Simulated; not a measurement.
BaF2 (P6₃/mmc, No. 194, 6 atoms in the cell; start mp-8644; a measured phase of this formula has another space group)

Calculation: PBEsol (plane waves, PAW).

Settings: plane-wave cutoff 520 eV, 12×12×6 k mesh (along the axes of the cell as run), Fermi–Dirac smearing 0.01 eV, scalar-relativistic PAW data made under PBE.

Cell (relaxed at this level):

```
CELL_PARAMETERS angstrom
      4.35747     0.00000     0.00000
     -2.17874     3.77368     0.00000
      0.00000     0.00000     5.99551
ATOMIC_POSITIONS crystal
  Ba 0.33333 0.66667 0.25000
  Ba 0.66667 0.33333 0.75000
  F  0.00000 0.00000 0.50000
  F  0.00000 0.00000 0.00000
  F  0.66667 0.33333 0.25000
  F  0.33333 0.66667 0.75000
```

```yaml
band_gap: 5.98 eV (on the SCF k mesh)
"Γ–Γ gap": 6.28 eV
bulk modulus B0: 55.4 GPa
```

Note: the relaxation could not lower the start's symmetry, so the cell can be a saddle point above a distorted one; the bulk modulus is −V dP/dV from two relaxed cells at ±2 % in volume.

Spin–orbit coupling is not included.

Computing time: about 70 core-seconds (a rough figure).

A start named mp-… is a Materials Project structure, which need not be a measured phase.
